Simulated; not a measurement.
Pressure series in GaCuSe2

The reference is GaCuSe$_{2}$ in the chalcopyrite structure (space group I-42d, No. 122; a = 5.5700 Å, c = 11.0748 Å).

Cell and atoms are relaxed at each pressure.

Computed with an electronic-structure code, PBEsol, PAW, cutoff 420 eV, no spin-orbit coupling.

| case | band gap | volume per atom |
|---|---|---|
| base | 0.12 eV | 21.47 Å³ |
| pressure 0.9 GPa | 0.17 eV | 21.21 Å³ |
| pressure 2.1 GPa | 0.24 eV | 20.88 Å³ |
| pressure 4.5 GPa | 0.36 eV | 20.31 Å³ |
| pressure 9 GPa | 0.57 eV | 19.43 Å³ |
| pressure 15 GPa | 0.81 eV | 18.52 Å³ |
| pressure 22.5 GPa | 1.07 eV | 17.62 Å³ |
| pressure 30 GPa | 1.26 eV | 16.91 Å³ |

Load acts through the strain it causes; cell and atoms are relaxed under it. Whether these cells are dynamically stable was not tested. Competing high-pressure phases were not computed. The final runs are not spin-polarised. The zero or small gap of GaCuSe2 can change with the level of theory.
